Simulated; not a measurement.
**BP, response to strain**

Take BP in the zinc blende structure (space group F-43m, No. 216) as the base.

```xyz
2
Lattice="0.0000 2.2742 2.2742 2.2742 0.0000 2.2742 2.2742 2.2742 0.0000" Properties=species:S:1:pos:R:3 pbc="T T T"
B      0.0000     0.0000     0.0000
P      1.1371     1.1371     1.1371
```

Cartesian axes are those of the cell as printed.

Strains are applied to the cell and any free atomic positions relax.

All numbers come from PBE, PAW, 420 eV (no SOC).

Candidates:
(a) tensor shear ε_xy = +0.57 %
(b) tensor shear ε_xy = +0.86 %
(c) tensor shear ε_xy = +2.00 %
(d) tensor shear ε_xy = +1.14 %

Before the change:

The band gap comes out as 1.25 eV.

### Question
Order them by band gap, highest first.

### Answer
(a) tensor shear ε_xy = +0.57 % (1.19 eV), (b) tensor shear ε_xy = +0.86 % (1.15 eV), (d) tensor shear ε_xy = +1.14 % (1.10 eV), (c) tensor shear ε_xy = +2.00 % (0.89 eV)

No phonon test of stability was made.
